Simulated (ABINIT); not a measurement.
```
BaTe
1.0
    0.00000     3.46658     3.46658
    3.46658     0.00000     3.46658
    3.46658     3.46658     0.00000
Ba Te
1 1
Cartesian
  0.00000   0.00000   0.00000
  3.46658   3.46658   3.46658
```

Method of the run: PBE, norm-conserving pseudopotentials (PseudoDojo nc-sr-05 PBE standard) (plane waves; ABINIT).

The set-up and first iterations of an ABINIT log for BaTe (Fm-3m, 2 atoms in the cell):

```
 DATASET    1 : space group Fm -3 m (#225); Bravais cF (face-center cubic)

 DATASET    2 : space group Fm -3 m (#225); Bravais cF (face-center cubic)

 -outvars: echo values of preprocessed input variables --------
            acell      1.8897261329E+00  1.8897261329E+00  1.8897261329E+00 Bohr
             ecut      4.10000000E+01 Hartree
           enunit           2
           getden1          0
           getden2          1
             iscf1          7
             iscf2         -2
              ixc          11
           jdtset        1    2
           kptopt1          1
           kptopt2         -9
         kptrlatt        6    0    0      0    6    0      0    0    6
          kptrlen1     5.55860698E+01
          kptrlen2     3.00000000E+01
            natom           2
            nband1         18
            nband2         22
           nbdbuf1          0
           nbdbuf2          2
           ndtset           2
   [... lines left out ...]
             xred      0.0000000000E+00  0.0000000000E+00  0.0000000000E+00
                       5.0000000000E-01  5.0000000000E-01  5.0000000000E-01
            znucl       56.00000   52.00000

== DATASET  1 ==================================================================

 Exchange-correlation functional for the present dataset will be:
  GGA: Perdew-Burke-Ernzerhof functional - ixc=11
 Citation for XC functional:
  J.P.Perdew, K.Burke, M.Ernzerhof, PRL 77, 3865 (1996)

 Real(R)+Recip(G) space primitive vectors, cartesian coordinates (Bohr,Bohr^-1):
 R(1)=  0.0000000  6.5508811  6.5508811  G(1)= -0.0763256  0.0763256  0.0763256
 R(2)=  6.5508811  0.0000000  6.5508811  G(2)=  0.0763256 -0.0763256  0.0763256
 R(3)=  6.5508811  6.5508811  0.0000000  G(3)=  0.0763256  0.0763256 -0.0763256
 Unit cell volume ucvol=  5.6224960E+02 bohr^3
 Angles (23,13,12)=  6.00000000E+01  6.00000000E+01  6.00000000E+01 degrees

 getcut: wavevector=  0.0000  0.0000  0.0000  ngfft=  54  54  54
         ecut(hartree)=     41.000   => boxcut(ratio)=   2.02288

12 -101130 3 -1 1950                          pspcod,pspxc,lmax,lloc,mmax
     nproj     2     2     2     2

12 -101130 3 -1 1294                          pspcod,pspxc,lmax,lloc,mmax
     nproj     3     2     2     2

   1.55821194E+03                                ecore*ucvol(ha*bohr**3)

_setup2: Arith. and geom. avg. npw (full set) are    7046.523    7046.511
--- !BeginCycle
solver: {iscf: 7, nstep: 100, nline: 4, wfoptalg: 0, }
tolerances: {toldfe: 1.00E-09, }
...

     iter   Etot(hartree)      deltaE(h)  residm     vres2
 ETOT  1  -132.31447558725    -1.323E+02 7.688E-01 2.292E+01
 ETOT  2  -132.91604100980    -6.016E-01 1.791E-02 1.334E+01
 ETOT  3  -132.91693565684    -8.946E-04 2.032E-03 4.277E-01
 ETOT  4  -132.91698844236    -5.279E-05 1.191E-03 8.583E-02
 ETOT  5  -132.91699988947    -1.145E-05 4.542E-04 8.616E-03
```

Task: How does the run end?

Result: The self-consistent stage converges at step 12. The non-self-consistent band stage after it stops at its limit of 100 iterations with a largest residual of 7.718E-10, above the tolerance of 1E-12, so the run completes and prints its bands, but they miss the strict convergence criterion. The log goes on:

```
   [... 3 lines left out ...]
 ETOT  9  -132.91700228476    -1.334E-08 7.926E-05 1.195E-05
 ETOT 10  -132.91700228854    -3.779E-09 7.837E-05 1.271E-06
 ETOT 11  -132.91700228934    -8.027E-10 6.672E-05 2.215E-07
 ETOT 12  -132.91700228953    -1.898E-10 8.429E-05 7.013E-08
 At SCF step   12, etot is converged :
  for the second time, diff in etot=  1.898E-10 < toldfe=  1.000E-09

 Cartesian components of stress tensor (hartree/bohr^3)
  sigma(1 1)= -6.03724359E-05  sigma(3 2)=  0.00000000E+00
  sigma(2 2)= -6.03724359E-05  sigma(3 1)=  0.00000000E+00
  sigma(3 3)= -6.03724359E-05  sigma(2 1)=  0.00000000E+00

 ----iterations are completed or convergence reached----

 reduced coordinates (array xred) for    2 atoms
       0.000000000000      0.000000000000      0.000000000000
       0.500000000000      0.500000000000      0.500000000000
 cartesian forces (eV/Angstrom) at end:
    1     -0.00000000000000    -0.00000000000000    -0.00000000000000
    2     -0.00000000000000    -0.00000000000000    -0.00000000000000
 frms,max,avg= 0.0000000E+00 0.0000000E+00   0.000E+00  0.000E+00  0.000E+00 e/A
 length scales=  1.889726132886  1.889726132886  1.889726132886 bohr
   [... lines left out ...]
 Fermi (or HOMO) energy (hartree) =   0.17310   Average Vxc (hartree)=  -0.32002
 Fermi (or HOMO) energy (eV) =   4.71036   Average Vxc (eV)=  -8.70806
total_energy        : -1.32917002289535E+02
-Cartesian components of stress tensor (GPa)         [Pressure=  1.7762E+00 GPa]
 Unit cell volume ucvol=  5.6224960E+02 bohr^3
   [... lines left out ...]
  1.1705E-01  2.4025E-01  3.3097E-01  3.3875E-01  3.4127E-01  3.5555E-01
  3.7420E-01  4.2141E-01  4.4245E-01  4.4726E-01

 scprqt:  WARNING -
  nstep=  100 was not enough non-SCF iterations to converge;
  maximum residual=  7.718E-10 exceeds tolwfr=  1.000E-12

 ----iterations are completed or convergence reached----

 reduced coordinates (array xred) for    2 atoms
       0.000000000000      0.000000000000      0.000000000000
       0.500000000000      0.500000000000      0.500000000000

 Calculation completed.
```

The starting cell comes from a database of computed structures (which also holds hypothetical and non-ambient phases and stackings), without a prior relaxation at this level. Its lattice was rescaled by a random factor within 2.5 % of one.

The run was DFT, PBE, plane waves, norm-conserving pseudopotentials (PseudoDojo nc-sr-05 PBE standard). Main settings of its input:

| setting | value |
|---|---|
| pseudos | [Ba.upf, Te.upf] |
| ecut | 82 Ry |
| ixc | 11 |
| occopt | 3 |
| tsmear | 0.00183747 Ha |
| ngkpt | 6 6 6 |
| nshiftk | 1 |
| shiftk | 0 0 0 |
| potentials | PseudoDojo nc-sr-05 PBE standard |
| nband | 18 |
| kptopt | 1 |
| nstep | 100 |
